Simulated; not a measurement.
Start of a relaxation of zinc blende InP, (001) cell, strained to InAs +3.0% (held in plane at the lattice of InAs strained by +3 %):

```
CELL_PARAMETERS angstrom
      4.50908     0.00000     0.00000
      0.00000     4.50908     0.00000
      0.00000     0.00000     5.65885
ATOMIC_POSITIONS crystal
  In 0.00000 0.00000 0.00000
  P  0.50000 0.00000 0.25000
  In 0.50000 0.50000 0.50000
  P  0.00000 0.50000 0.75000
```

Calculation: PBE (plane waves to 420 eV, PAW). Spin–orbit coupling is left out. Its k-point mesh 7×7×6, Fermi–Dirac width 0.01 eV.

Held fixed: cell quantities a, b, angles; free forces relaxed under 0.01 eV/Å.

Problem. What does it relax into, and how much energy is released?

Solution. The energy falls by 0.016 eV, and the end has space group I-4m2, which the start had and the run cannot lower.

```
CELL_PARAMETERS angstrom
      4.50908     0.00000     0.00000
      0.00000     4.50908     0.00000
      0.00000     0.00000     5.49601
ATOMIC_POSITIONS crystal
  In 0.00000 0.00000 0.00000
  P  0.50000 0.00000 0.25000
  In 0.50000 0.50000 0.50000
  P  0.00000 0.50000 0.75000
```
